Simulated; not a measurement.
The reference is W in the bcc (W type) structure (space group Im-3m, No. 229; relaxed with 0.1 eV smearing).

```
W
1.0
   -1.59197     1.59197     1.59197
    1.59197    -1.59197     1.59197
    1.59197     1.59197    -1.59197
W
1
Cartesian
  0.00000   0.00000   0.00000
```

Cartesian axes are those of the cell as printed.

Level of theory: DFT with PBE, PAW potentials and a 420 eV plane-wave cutoff, no spin-orbit coupling, earlier PAW set.

For the base:

- Shortest interatomic distance = 5.211 bohr
- Band gap = zero

One thing is altered: tensor shear ε_yz = −1.06 % (engineering shear γ = -0.0212); the atoms relax in the strained cell.

Problem. Estimate the effect on the energy relative to the base.

Solution. The energy grows by 3.2 meV/atom.

Problem. Predict the new stress.

Solution. The stress (xx, yy, zz, yz, xz, xy; compression positive) amounts to (0.1, 0.1, 0.1, 3.0, 0.0, 0.0) GPa.

Problem. How does this affect the shortest interatomic distance?

Solution. The shortest interatomic distance falls by 0.037 bohr (5.211 bohr → 5.174 bohr).

Problem. What does the calculation give for the band gap after the change?

Solution. The band gap remains zero.

No phonon test of stability was made. All final runs are without spin polarisation.
